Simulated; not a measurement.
## A computed series for NaMgF3: pressure series

The reference is NaMgF₃ in the cubic perovskite structure (space group Pm-3m, No. 221; a = 3.9551 Å; a cell from a computed database, its experimental status unchecked).

Cell and atoms are relaxed at each pressure.

Method: PBE, PAW, 420 eV (no spin-orbit coupling).

Base values:

The band gap comes out as 5.92 eV.

Problem. The aim is a band gap between 7.51 eV and 8.00 eV. Which of these changes reaches it?
A. pressure 100 GPa
B. pressure 7 GPa
C. pressure 50 GPa

Solution. C, pressure 50 GPa. It gives 7.77 eV; pressure 7 GPa gives 6.33 eV; pressure 100 GPa gives 8.78 eV. Changes not listed may reach it too

Load acts through the strain it causes; cell and atoms are relaxed under it. Whether these cells are dynamically stable was not tested. Competing high-pressure phases were not computed. Many cubic perovskites are stable only at high temperature; tilts and polar distortions were not tested.
